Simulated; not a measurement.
These are PBE (plane waves to 420 eV, PAW) values and carry that method's errors.

Host crystal: rock-salt TiC, a metal or without a clear band gap (PBE).

Planar average of the electrostatic potential across the slab, in eV from the Fermi level, for Co on the 1x1 (100) surface of rock-salt TiC (cut with top plane C + Ti), one in a 2x2 cell, started at the site 'hollow C-C-Ti-Ti':

| z (Å) | V (eV) |
|---|---|
| 5.10 | 4.44 |
| 5.38 | 4.44 |
| 5.67 | 4.44 |
| 5.95 | 4.44 |
| 6.23 | 4.43 |
| 6.52 | 4.43 |
| 6.80 | 4.41 |
| 7.08 | 4.37 |
| 7.37 | 4.29 |
| 7.65 | 4.12 |
| 7.93 | 3.76 |
| 8.22 | 3.00 |
| 8.50 | 1.36 |
| 8.78 | -2.58 |
| 9.07 | -9.87 |
| 9.35 | -15.97 |
| 9.63 | -16.16 |
| 9.92 | -11.11 |
| 10.20 | -5.19 |
| 10.48 | -1.32 |
| 10.77 | -1.42 |
| 11.05 | -5.95 |
| 11.33 | -13.05 |
| 11.62 | -17.45 |
| 11.90 | -15.41 |
| 12.18 | -8.87 |
| 12.47 | -3.00 |
| 12.75 | -0.80 |
| 13.03 | -3.12 |
| 13.32 | -8.98 |
| 13.60 | -15.44 |
| 13.88 | -17.48 |
| 14.17 | -13.10 |
| 14.45 | -6.02 |
| 14.73 | -1.57 |
| 15.02 | -1.57 |
| 15.30 | -5.25 |
| 15.58 | -10.45 |
| 15.87 | -15.34 |
| 16.15 | -16.27 |
| 16.43 | -11.32 |
| 16.72 | -4.37 |
| 17.00 | -1.06 |
| 17.28 | -0.43 |
| 17.57 | -0.08 |
| 17.85 | 0.72 |
| 18.13 | 1.94 |
| 18.42 | 2.88 |
| 18.70 | 3.23 |
| 18.98 | 3.38 |
| 19.27 | 3.46 |
| 19.55 | 3.50 |
| 19.83 | 3.52 |
| 20.12 | 3.53 |
| 20.40 | 3.53 |
| 20.68 | 3.53 |
| 20.97 | 3.54 |
| 21.25 | 3.54 |
| 21.53 | 3.54 |
| 21.82 | 3.54 |

Slab: 33 atoms, 6.6 Å thick at the start under the adsorbate (thin: gaps and levels are the slab's own); k 5x5x1, smearing 0.1 eV, dipole-corrected; 16 atoms held, the rest relaxed; start symmetry kept, larger cells not searched; spin-polarised, no spin-orbit, no U, no dispersion correction. At the end it is bonded to 2 C + 2 Ti. In PBE it is, or lies within 0.03 eV of, the lowest of the starts that converged.

The surface cell has an area of 37.55 Å². What dipole along the normal does the step between the two vacuum levels imply?

the top vacuum level lies 0.91 eV below the bottom one; p = −ε₀ A ΔV (ε₀ = 0.005526 e/(V·Å)) gives 0.19 e·Å a cell.
